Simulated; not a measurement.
A run: PbTiO3 with a change (tensor shear ε_xz = +2.49 %); PBE, scalar-relativistic without spin-orbit coupling.

Input:

Input:
```yaml
crystal:
  lattice:
    - [3.9664438471, 0, 0.0987644518]
    - [0, 3.9664438471, 0]
    - [0.0987644518, 0, 3.9664438471]
  atoms:
    - { symbol: Pb, position: [0, 0, 0] }
    - { symbol: Ti, position: [0.5, 0.5, 0.5] }
    - { symbol: O, position: [0, 0.5, 0.5] }
    - { symbol: O, position: [0.5, 0.5, 0] }
    - { symbol: O, position: [0.5, 0, 0.5] }
basis: { ecutwfc: 420, ecutrho_ratio: 4, xc_grid: 2, fft_grid_basis: typed }
kpoints: { mp_grid: { grid: [8, 8, 8] } }
hamiltonian:
  xc: pbe
  dispersion: none
  pseudopotentials: { kind: paw }
scf: { occupations: { method: fermi_dirac, width: 0.05 }, convergence: { dr2_threshold: 0.0000000005 } }
relax: { f_tol: 0.005, max_steps: 50 }
output: { forces: true, stress: true }
checkpoint: { write: state.ck, write_every: 1000 }
```

Output (explanatory and most iteration lines left out):

```
Relaxation: its limit of steps is 50 (relax.max_steps)
Pseudopotential: Pb, paw, valence charge 14
Pseudopotential: Ti, paw, valence charge 12
Pseudopotential: O, paw, valence charge 6
Crystal: 5 atoms, lattice volume = 62.364 Å³
Basis set: ecut = 420 eV, 1217 PW (Γ), exchange–correlation on 54×54×54 points (8 copies of the dense FFT grid, shifted against one another)
Bands: 27, of which v1, the nominal top of the filled ones, is band 22 counted from 1 (21 counted from 0)
Symmetry: 8 space group operations
Space group: Cmmm (ITA 65), of the structure as read, at distance tolerance 4.0e-5 Å
k-points: 105 of 512
Functional: x = pbe(κ = 0.804, μ = 0.2195149727645171), c = pbe(β = 0.06672455060314922)
SCF iter   1: F=—  HF=-16112.290999 eV  |F-HF|=—  |Δ(HF+E_count)|=         —  Δρ=1.54e-3  dr2=1.42e-3  ethr=1.77e-3  ⟨swp⟩=6.5  Hψ=13562  notcnv=0
SCF iter   2: F=—  HF=-16112.291077 eV  |F-HF|=—  |Δ(HF+E_count)|=   7.78e-5  Δρ=7.95e-4  dr2=4.53e-4  ethr=3.24e-6  ⟨swp⟩=1.8  Hψ=3973  notcnv=0  defer=3
SCF 1 converged in 7 iterations: F = -16112.290464 eV  dr2 = 1.90e-10
relax step   1: F+E_penalty+E_count = -16112.29046436 eV  Δ(F+E_penalty+E_count) = +0.000e0 eV  max|allowed force component| = 3.203e-29 eV/Å  Δτ_max = 0.0000 Å  (7 SCF iters, accepted)
SCF converged after 7 iterations
Free energy (F): -16112.290464 eV
Internal energy: -16112.290464 eV  (E = F + TS)
E sigma→0 (E₀):  -16112.290464 eV
Fermi energy:    11.276916 eV
--- Forces (eV/Å), atoms counted from 1 ---
  atom   1  Pb     0.00000000     0.00000000    -0.00000000
  atom   2  Ti     0.00000000     0.00000000     0.00000000
  atom   3  O      0.00000000     0.00000000     0.00000000
  atom   4  O      0.00000000     0.00000000     0.00000000
  atom   5  O      0.00000000     0.00000000     0.00000000
--- Stress (GPa, compression-positive) ---
        0.234702       0.000000      -4.892935
        0.000000       0.113528       0.000000
       -4.892935       0.000000       0.234702
  P = ⅓ Tr σ = 0.1943 GPa (1.943 kbar)
--- Relaxed structure (1 steps of the walk, 1 accepted, 0 SCFs on fresh bases) ---
  atoms:
    - { symbol: Pb, position: [0.0, 0.0, 0.0] }
    - { symbol: Ti, position: [0.5, 0.5, 0.5] }
    - { symbol: O, position: [0.0, 0.5, 0.5] }
    - { symbol: O, position: [0.5, 0.5, 0.0] }
    - { symbol: O, position: [0.5, 0.0, 0.5] }
```

Spin-orbit coupling, missing from the scalar runs, can matter with Pb. The cells carry an imposed strain or load. Stability against distortions was not tested. All final runs are without spin polarisation. The cell was made from PbTiO$_{3}$ in the cubic perovskite structure (space group Pm-3m, No. 221) by this change: tensor shear ε_xz = +2.49 %. Many cubic perovskites are stable only at high temperature; tilts and polar distortions were not tested. This is not the structure that PbTiO3 has at room temperature and ambient pressure.
